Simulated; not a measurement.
Base system: WS2 (space group P6_3/mmc, No. 194; a = 3.154 Å, c = 12.141 Å; layered, stacked along the Cartesian z axis).

Level of theory: PBE-D3(BJ) (PAW; 420 eV plane waves; scalar-relativistic without spin-orbit coupling).

Strains are applied to the cell and any free atomic positions relax.

One change was made to it. Results:

```csv
quantity,base,after
largest internal atomic displacement,–,0.076 Å
energy relative to the base (free energy F),0 meV/atom,+32 meV/atom
"pressure (mean of the normal stresses, compression positive)",0.00 GPa,-5.91 GPa
```

### Question
What was done to the base?
A. isotropic strain +3.00 %
B. isotropic strain +0.60 %
C. isotropic strain +1.20 %

### Answer
A, isotropic strain +3.00 %. For comparison, the energy relative to the base in the other runs: isotropic strain +1.20 % gives +5.4 meV/atom; isotropic strain +0.60 % gives +1.4 meV/atom.

Whether these cells are dynamically stable was not tested.
